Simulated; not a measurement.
Starting geometry of a relaxation of a model of amorphous Hf10Si10O31N6, as a machine-learned potential (CHGNet) left it. It is a model cell: composition and starting density were chosen by hand, and all elements were melted together.

```yaml
crystal:
  lattice:
    - [9.15268, 0.00000, 0.00000]
    - [0.00000, 9.15268, 0.00000]
    - [0.00000, 0.00000, 9.15268]
  atoms:
    - { symbol: Hf, position: [0.68641, 0.66214, 0.08345] }
    - { symbol: Hf, position: [0.95911, 0.08017, 0.91584] }
    - { symbol: Hf, position: [0.11042, 0.36347, 0.80201] }
    - { symbol: Hf, position: [0.53862, 0.44709, 0.40110] }
    - { symbol: Hf, position: [0.36930, 0.34027, 0.05474] }
    - { symbol: Hf, position: [0.66082, 0.21621, 0.81429] }
    - { symbol: Hf, position: [0.05584, 0.73125, 0.94302] }
    - { symbol: Hf, position: [0.65143, 0.89360, 0.71002] }
    - { symbol: Hf, position: [0.18227, 0.25951, 0.35326] }
    - { symbol: Hf, position: [0.50889, 0.55392, 0.80166] }
    - { symbol: Si, position: [0.68911, 0.09474, 0.42260] }
    - { symbol: Si, position: [0.41148, 0.07026, 0.55912] }
    - { symbol: Si, position: [0.20025, 0.97904, 0.77308] }
    - { symbol: Si, position: [0.80891, 0.69244, 0.42381] }
    - { symbol: Si, position: [0.22381, 0.99319, 0.10586] }
    - { symbol: Si, position: [0.36286, 0.68611, 0.54928] }
    - { symbol: Si, position: [0.94874, 0.97759, 0.27642] }
    - { symbol: Si, position: [0.46759, 0.86789, 0.29533] }
    - { symbol: Si, position: [0.05950, 0.50724, 0.13594] }
    - { symbol: Si, position: [0.06763, 0.56685, 0.59327] }
    - { symbol: O, position: [0.03393, 0.89942, 0.78658] }
    - { symbol: O, position: [0.52692, 0.53008, 0.03375] }
    - { symbol: O, position: [0.90823, 0.80899, 0.33026] }
    - { symbol: O, position: [0.78910, 0.06232, 0.27522] }
    - { symbol: O, position: [0.70306, 0.76344, 0.54301] }
    - { symbol: O, position: [0.26490, 0.91009, 0.93667] }
    - { symbol: O, position: [0.34285, 0.22076, 0.49641] }
    - { symbol: O, position: [0.37547, 0.40874, 0.26971] }
    - { symbol: O, position: [0.88797, 0.27467, 0.84835] }
    - { symbol: O, position: [0.76855, 0.05159, 0.57583] }
    - { symbol: O, position: [0.70636, 0.58469, 0.31340] }
    - { symbol: O, position: [0.18788, 0.68322, 0.52640] }
    - { symbol: O, position: [0.91460, 0.58191, 0.50870] }
    - { symbol: O, position: [0.64131, 0.41287, 0.72241] }
    - { symbol: O, position: [0.30761, 0.88811, 0.22214] }
    - { symbol: O, position: [0.11788, 0.39359, 0.57595] }
    - { symbol: O, position: [0.64950, 0.27003, 0.41722] }
    - { symbol: O, position: [0.11591, 0.37986, 0.02418] }
    - { symbol: O, position: [0.54701, 0.23947, 0.99126] }
    - { symbol: O, position: [0.17455, 0.64116, 0.10046] }
    - { symbol: O, position: [0.32993, 0.42665, 0.84778] }
    - { symbol: O, position: [0.58969, 0.83124, 0.17190] }
    - { symbol: O, position: [0.05092, 0.42662, 0.29023] }
    - { symbol: O, position: [0.66636, 0.71634, 0.86967] }
    - { symbol: O, position: [0.75869, 0.00860, 0.86954] }
    - { symbol: O, position: [0.44061, 0.71448, 0.39050] }
    - { symbol: O, position: [0.42417, 0.51677, 0.57502] }
    - { symbol: O, position: [0.44380, 0.75381, 0.69556] }
    - { symbol: O, position: [0.05929, 0.07846, 0.37253] }
    - { symbol: O, position: [0.90798, 0.59479, 0.06943] }
    - { symbol: O, position: [0.27380, 0.95864, 0.61165] }
    - { symbol: N, position: [0.15403, 0.14759, 0.81592] }
    - { symbol: N, position: [0.03217, 0.95593, 0.10484] }
    - { symbol: N, position: [0.05629, 0.59123, 0.77727] }
    - { symbol: N, position: [0.51564, 0.07578, 0.70987] }
    - { symbol: N, position: [0.26193, 0.16571, 0.15296] }
    - { symbol: N, position: [0.52059, 0.00050, 0.41529] }
```

The numbers are results of PBE, scalar-relativistic without spin-orbit coupling (plane waves to 420 eV, PAW), not measurements. Sampling: the zone centre alone; Fermi-Dirac width 0.02 eV; no spin polarisation. The cell may change its volume and shape.

Cut-offs for bonds: Hf-Hf 3.34 Å, Hf-Si 2.89 Å, Hf-O 2.56 Å, Hf-N 2.38 Å, Si-Si 2.60 Å, Si-O 1.92 Å, Si-N 2.02 Å, O-O 1.58 Å, O-N 1.64 Å, N-N 1.70 Å. Two cations that share two anions don't count as bonded, nor two that share one unless they lie closer than Hf-Hf 3.25 Å, Hf-Si 2.81 Å, Si-Si 2.38 Å.

**Question.** What does the relaxation do?

**Answer.** The energy falls by 42 meV/atom in 31 steps, and the largest force component goes from 0.72 to 0.027 eV/Å. Self-consistency was reached. The volume changes by +3.4 %, to 793.0 Å³ (the energy change holds a step of up to some meV/atom where a fresh plane-wave basis is taken at the new cell). Stress components of up to 0.1 GPa stay. Mean coordination at one set of cut-offs (metal atoms count anions alone where O, N, F or Cl are present): Hf 5.40 to 5.40, Si 4.00 to 4.00, O 2.45 to 2.45, N 3.00 to 3.00.

**Question.** Which 6 atoms move most, and how (Å, apart from the cell's own change and a common shift)?

**Answer.** 
| atom | dx | dy | dz |
|---|---|---|---|
| Hf7 | -0.75 | -0.34 | -0.30 |
| O44 | 0.66 | -0.24 | 0.35 |
| O50 | -0.31 | -0.52 | 0.21 |
| O40 | -0.52 | 0.22 | -0.30 |
| N54 | -0.41 | -0.41 | -0.10 |
| O26 | 0.16 | 0.51 | -0.01 |
